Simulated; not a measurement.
A computed series for AlAs: pressure series

Take AlAs in the wurtzite structure (space group P6_3mc, No. 186; a model cell, its experimental status unchecked) as the base.

```
CELL_PARAMETERS angstrom
      4.00347     0.00000     0.00000
     -2.00174     3.46711     0.00000
      0.00000     0.00000     6.58076
ATOMIC_POSITIONS crystal
  Al 0.66667 0.33333 0.99984
  Al 0.33333 0.66667 0.49984
  As 0.66667 0.33333 0.62536
  As 0.33333 0.66667 0.12536
```

Cell and atoms are relaxed at each pressure.

Computed with PBEsol (PAW; 420 eV plane waves; no spin-orbit coupling).

Candidates:
(a) pressure 45 GPa
(b) pressure 9 GPa
(c) pressure −2 GPa
(d) pressure 60 GPa
(e) pressure −1 GPa

Base values:

```
Item                             Value
-----------------------------  -------
Width of the top valence band  2.53 eV
```

Problem. Order them by width of the top valence band, lowest first.

Solution. (c) pressure −2 GPa (2.44 eV), (e) pressure −1 GPa (2.49 eV), (b) pressure 9 GPa (2.86 eV), (a) pressure 45 GPa (3.73 eV), (d) pressure 60 GPa (4.12 eV)

The levels and masses belong to the bands next to the band gap. Load acts through the strain it causes; cell and atoms are relaxed under it. No phonon test of stability was made. Competing high-pressure phases were not computed. This is not the structure that AlAs has at room temperature and ambient pressure.
